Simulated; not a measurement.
```
CELL_PARAMETERS angstrom
      7.14042     0.00000     0.00000
      0.00000     3.57021     0.00000
      0.00000     0.00000    29.34484
ATOMIC_POSITIONS crystal
  S  0.25000 0.00000 0.99177
  N  0.75000 0.00000 0.99236
  In 0.25000 0.50000 0.04919
  In 0.75000 0.50000 0.03559
  N  0.98745 0.50000 0.08529
  N  0.51255 0.50000 0.08529
  In 0.99282 0.00000 0.12842
  In 0.50718 0.00000 0.12842
  N  0.25000 0.00000 0.16971
  N  0.75000 0.00000 0.17306
  In 0.25000 0.50000 0.21316
  In 0.75000 0.50000 0.21570
  N  0.00328 0.50000 0.25741
  N  0.49672 0.50000 0.25741
  In 0.00377 0.00000 0.30042
  In 0.49623 0.00000 0.30042
  N  0.25000 0.00000 0.34476
  N  0.75000 0.00000 0.34208
  In 0.25000 0.50000 0.38818
  In 0.75000 0.50000 0.38460
  N  0.99510 0.50000 0.42953
  N  0.50490 0.50000 0.42953
  In 0.97218 0.00000 0.47258
  In 0.52782 0.00000 0.47258
  S  0.25000 0.00000 0.52394
  N  0.75000 0.00000 0.52204
  Be 0.25000 0.50000 0.56354
  Be 0.75000 0.50000 0.54866
  S  0.99168 0.50000 0.59684
  S  0.50832 0.50000 0.59684
  Be 0.99553 0.00000 0.63716
  Be 0.50447 0.00000 0.63716
  S  0.25000 0.00000 0.67661
  S  0.75000 0.00000 0.67853
  Be 0.25000 0.50000 0.71719
  Be 0.75000 0.50000 0.71871
  S  0.00260 0.50000 0.75828
  S  0.49740 0.50000 0.75828
  Be 0.00242 0.00000 0.79867
  Be 0.49758 0.00000 0.79867
  S  0.25000 0.00000 0.84056
  S  0.75000 0.00000 0.83743
  Be 0.25000 0.50000 0.88141
  Be 0.75000 0.50000 0.87735
  S  0.98946 0.50000 0.91978
  S  0.51054 0.50000 0.91978
  Be 0.94393 0.00000 0.96002
  Be 0.55607 0.00000 0.96002
```

The numbers are results of PBE (plane waves to 420 eV, PAW), not measurements. No spin–orbit coupling; PBE gaps are too small against experiment. Its k-point mesh 5×9×1, Fermi–Dirac width 0.01 eV.

**Question.** This cell holds two materials in layers. Name them, and give its gap.

**Answer.** A (001) superlattice of 6 double layers of InN and 6 of BeS (both in the zinc blende type), in-plane lattice that of InN; at each interface one plane holds the two anions half and half, in a 2x1 pattern; the cell holds S12N12In12Be12 (InN held in this type, which need not be the stable form).
The strain of bulk BeS held on this lattice, in plane and along the normal comes out as +3.55 %, then -2.80 % and the PBE gap of the superlattice over the mesh and listed points off it is 0.32 eV.
